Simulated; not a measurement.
## Worked sum: reaction energy

Subject: the reaction energy. Reaction: 1/3 CaC24 (P6/mmm) + Ca (fcc) → 4/3 CaC6 (P6/mmm). Negative: the products are lower in energy.

CaC6 (P6/mmm), 7 atoms in the cell; this is a structure built by hand that this text hasn't matched to a measured one. Conventional cell: a = 4.3414 Å, b = 4.3414 Å, c = 4.5520 Å, α = 90.00°, β = 90.00°, γ = 120.00°.

CaC24 (P6/mmm), 25 atoms in the cell; this is a structure built by hand that this text hasn't matched to a measured one. Conventional cell: a = 8.5893 Å, b = 8.5893 Å, c = 4.4826 Å, α = 90.00°, β = 90.00°, γ = 120.00°.

Method: PAW, neutral cells at 0 K with nuclei at rest, on structures from PBE. The program runs with its default PAW set. Other levels take these structures. The lattices are those relaxed with PBE, so at other levels the solids can be strained, which adds to the spread. Larger cells are relaxed from a start prepared with the learned potential CHGNet, on a coarser mesh till forces fall under 0.03 eV/Å, which some starts already meet. A dispersion term (D3(BJ), or D4 for r2SCAN) was computed beside these levels and is taken off wherever the name lacks it.

Total energies of the cells in eV, at zero smearing width. They compare only within one column; the weights balance every element.

| cell | atoms | weight | r2SCAN | RPBE |
|---|---|---|---|---|
| CaC6 (P6/mmm) | 7 | +4 | -3332.08084 | -3334.54737 |
| CaC24 (P6/mmm) | 25 | −1 | -7861.73057 | -7875.07451 |
| Ca (fcc) | 1 | −3 | -1821.67356 | -1821.20931 |

r2SCAN: 4 × (-3332.08084) − (-7861.73057) − 3 × (-1821.67356) = -1.572 eV; dividing by 3 gives -0.52 eV.

RPBE: 4 × (-3334.54737) − (-7875.07451) − 3 × (-1821.20931) = 0.513 eV; dividing by 3 gives 0.17 eV.

What follows from the r2SCAN value: Per mole of the reaction as written, -0.524 eV × 96.485 = -50.6 kJ.
